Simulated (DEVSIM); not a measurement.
Structure: In0.49Ga0.51P p-i-n diode, at 300 K.

```tsv
layer (left to right)	material	thickness (μm)	Nd (cm⁻³)	Na (cm⁻³)	τn (s)	τp (s)
1	In0.49Ga0.51P	0.130	-	2.3e17	5.1e-9	5.1e-9
2	In0.49Ga0.51P	0.0940	5.6e12	-	5.1e-9	5.1e-9
3	In0.49Ga0.51P	0.550	1.6e17	-	5.1e-9	5.1e-9
```

Left contact: ohmic. Right contact: ohmic. Voltage is applied to the left contact. Recombination: SRH at mid-gap, radiative, Auger. Mobility is μmin + (μ − μmin)/(1 + (N/Nref)^α).

Constants are typed, rounded textbook-type inputs, not results; the design itself was drawn at random and stands for no fabricated device. Values at 300 K.

| parameter | In0.49Ga0.51P |
|---|---|
| gap (eV) | 1.89 |
| affinity (eV) | 4 |
| permittivity | 11.8 |
| Nc (cm⁻³) | 9e17 |
| Nv (cm⁻³) | 1.3e19 |
| μn (cm²/Vs) | 1500 |
| μp (cm²/Vs) | 80 |
| μn,min | 400 |
| μp,min | 15 |
| Nref,n | 2e16 |
| Nref,p | 1.5e17 |
| αn | 0.7 |
| αp | 0.8 |
| B (cm³/s) | 1e-10 |
| Cn (cm⁶/s) | 3e-30 |
| Cp (cm⁶/s) | 3e-30 |

Simulated with DEVSIM: 1D drift-diffusion, Boltzmann statistics, complete ionisation; no tunnelling, impact ionisation, image-force lowering or self-heating.

Tabulate band edges, carrier densities and field at zero bias.

Energies count from the Fermi level of the right contact; mesh points crowd at the junctions.

```csv
x (μm),Ec (eV),Ev (eV),n (cm⁻³),p (cm⁻³),field (V/cm)
0.000,1.786,-0.104,< 1e2,2.3e17,≈ 0
0.01385,1.786,-0.104,< 1e2,2.3e17,≈ 0
0.03261,1.786,-0.104,< 1e2,2.3e17,-15
0.05803,1.786,-0.105,< 1e2,2.3e17,-280
0.09417,1.771,-0.119,< 1e2,1.3e17,-16000
0.1138,1.695,-0.195,< 1e2,6.9e15,-68000
0.1293,1.548,-0.342,< 1e2,2.3e13,-120000
0.1472,1.326,-0.564,< 1e2,4.3e9,-120000
0.1651,1.105,-0.785,< 1e2,850000,-120000
0.1860,0.846,-1.044,5500,< 1e2,-120000
0.2045,0.618,-1.272,3.7e7,< 1e2,-120000
0.2233,0.386,-1.504,3.0e11,< 1e2,-120000
0.2373,0.235,-1.655,1.0e14,< 1e2,-90000
0.2597,0.095,-1.795,2.3e16,< 1e2,-37000
0.3101,0.045,-1.845,1.6e17,< 1e2,-500
0.3734,0.045,-1.845,1.6e17,< 1e2,≈ 0
0.4827,0.045,-1.845,1.6e17,< 1e2,≈ 0
0.5926,0.045,-1.845,1.6e17,< 1e2,≈ 0
0.6858,0.045,-1.845,1.6e17,< 1e2,≈ 0
0.7270,0.045,-1.845,1.6e17,< 1e2,≈ 0
0.7534,0.045,-1.845,1.6e17,< 1e2,≈ 0
0.7740,0.045,-1.845,1.6e17,< 1e2,≈ 0
```
